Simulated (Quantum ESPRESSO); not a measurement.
Checking a run of Quantum ESPRESSO on ZrSe2 (P-3m1, 3 atoms in the cell). The aim is a self-consistent single point with DFT, PBE, plane waves, GBRV 1.5 ultrasoft (PBE) pseudopotentials.

Cell that was meant: a = 3.8706 Å, b = 3.8706 Å, c = 6.4997 Å, α = 90.00°, β = 90.00°, γ = 120.00°.

Part of the input:

```fortran
  ibrav = 0,
  nat = 3,
  ntyp = 2,
  ecutwfc = 20,
  ecutrho = 160,
  occupations = 'smearing',
  smearing = 'fd',
  degauss = 0.0036749,
```

The program printed (abridged):

```
     Message from routine setup:
     using ibrav=0 with symmetry is DISCOURAGED, use correct ibrav instead
     G-vector sticks info
   [... lines left out ...]
        k(    2) = (   0.0000000   0.0000000   0.1488751), wk =   0.0156250
        k(    3) = (   0.0000000   0.0000000  -0.2977503), wk =   0.0078125
   [... 32 lines left out ...]

     Dense  grid:    19459 G-vectors     FFT dimensions: (  30,  30,  50)

     Smooth grid:     6959 G-vectors     FFT dimensions: (  24,  24,  36)

     Initial potential from superposition of free atoms

     starting charge      23.9977, renormalised to      24.0000

     negative rho (up, down):  6.428E-02 0.000E+00
     Self-consistent Calculation

     iteration #  1     ecut=    20.00 Ry     beta= 0.70

     Threshold (ethr) on eigenvalues was too large:
     Diagonalizing with lowered threshold

     negative rho (up, down):  6.642E-02 0.000E+00

     total energy              =    -186.58645980 Ry
     estimated scf accuracy    <       0.14666070 Ry

     iteration #  2     ecut=    20.00 Ry     beta= 0.70

     negative rho (up, down):  6.646E-02 0.000E+00

     total energy              =    -186.52759529 Ry
     estimated scf accuracy    <       0.53360222 Ry

     iteration #  3     ecut=    20.00 Ry     beta= 0.70

     negative rho (up, down):  6.699E-02 0.000E+00

     total energy              =    -186.64038497 Ry
     estimated scf accuracy    <       0.05140679 Ry

   [... 6 blocks of this kind left out ...]

     iteration # 10     ecut=    20.00 Ry     beta= 0.70

     negative rho (up, down):  6.769E-02 0.000E+00

     total energy              =    -186.64552778 Ry
     estimated scf accuracy    <          5.9E-10 Ry

     iteration # 11     ecut=    20.00 Ry     beta= 0.70

     negative rho (up, down):  6.769E-02 0.000E+00
     End of self-consistent calculation

     the Fermi energy is     6.3865 ev

!    total energy              =    -186.64552778 Ry
     estimated scf accuracy    <          5.8E-11 Ry
     smearing contrib. (-TS)   =      -0.00001297 Ry
     internal energy E=F+TS    =    -186.64551481 Ry

     convergence has been achieved in  11 iterations

     negative rho (up, down):  6.769E-02 0.000E+00

     Forces acting on atoms (cartesian axes, Ry/au):

     atom    1 type  1   force =     0.00000000    0.00000000    0.00000000
     atom    2 type  2   force =     0.00000000   -0.00000000    0.01305166
     atom    3 type  2   force =    -0.00000000   -0.00000000   -0.01305166

     Total force =     0.018458     Total SCF correction =     0.000012

     negative rho (up, down):  6.769E-02 0.000E+00
          total   stress  (Ry/bohr**3)                   (kbar)     P=      -42.00
  -0.00031785   0.00000000   0.00000000          -46.76        0.00        0.00
   0.00000000  -0.00031785   0.00000000            0.00      -46.76        0.00
   0.00000000   0.00000000  -0.00022076            0.00        0.00      -32.47

   JOB DONE.
```

**Question.** Can these results be used? Check the input.

**Answer.** The run is not sound. The fault is an energy in the wrong unit. A bare number is read in the key's own unit, and eV, Ry (13.6 eV) and Ha (27.2 eV) lie far apart, so the setting ends up far from the one that was meant. To fix it, convert the value to the unit that the key expects. The run converged in 11 iterations without an error; against the sound input the free energy rises by 41.2 meV/atom, the pressure goes from -2.68 to -4.20 GPa, the largest force goes from 0.348 to 0.336 eV/Å and the gap on the mesh hardly changes (0.507 to 0.506 eV).

An input that runs soundly differs in these lines (not the only fix; some lines may just follow from the change or write a value another way):
```diff
-  ecutwfc = 20,
-  ecutrho = 160,
+  ecutwfc = 40,
+  ecutrho = 320,
```

With that input, the run converged in 12 iterations: free energy E − TS -2539.5655 eV; top of the valence band (on the code's own zero) 6.13 eV; gap on the k-point mesh 0.51 eV; pressure -2.68 GPa; largest force (vector length) 0.348 eV/Å (DFT, PBE, plane waves, GBRV 1.5 ultrasoft (PBE) pseudopotentials).

On the sound input: the starting cell comes from a database of computed structures (which also holds hypothetical and non-ambient phases and stackings), without a prior relaxation at this level. Its lattice was rescaled by a random factor within 2.5 % of one.
